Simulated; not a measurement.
## BAs: response to strain

Consider BAs in the zinc blende structure (space group F-43m, No. 216).

```xyz
2
Lattice="0.0000 2.3839 2.3839 2.3839 0.0000 2.3839 2.3839 2.3839 0.0000" Properties=species:S:1:pos:R:3 pbc="T T T"
B      0.0000     0.0000     0.0000
As     1.1920     1.1920     1.1920
```

Cartesian axes are those of the cell as printed.

Strains are applied to the cell and any free atomic positions relax.

Method: PBEsol, scalar-relativistic without spin-orbit coupling.

Notes on the quantities. pressure: mean of the normal stresses, compression positive.

```csv
case,pressure,shortest interatomic distance
base,0.00 GPa,2.065 Å
uniaxial strain ε_zz = −3.00 %,4.54 GPa,2.044 Å
uniaxial strain ε_zz = −2.50 %,3.73 GPa,2.047 Å
uniaxial strain ε_zz = −2.00 %,2.95 GPa,2.051 Å
uniaxial strain ε_zz = −1.50 %,2.18 GPa,2.054 Å
uniaxial strain ε_zz = −0.50 %,0.71 GPa,2.061 Å
uniaxial strain ε_zz = +0.50 %,-0.69 GPa,2.068 Å
uniaxial strain ε_zz = +1.00 %,-1.37 GPa,2.071 Å
uniaxial strain ε_zz = +2.00 %,-2.67 GPa,2.078 Å
uniaxial strain ε_zz = +2.50 %,-3.30 GPa,2.082 Å
```

No phonon test of stability was made.
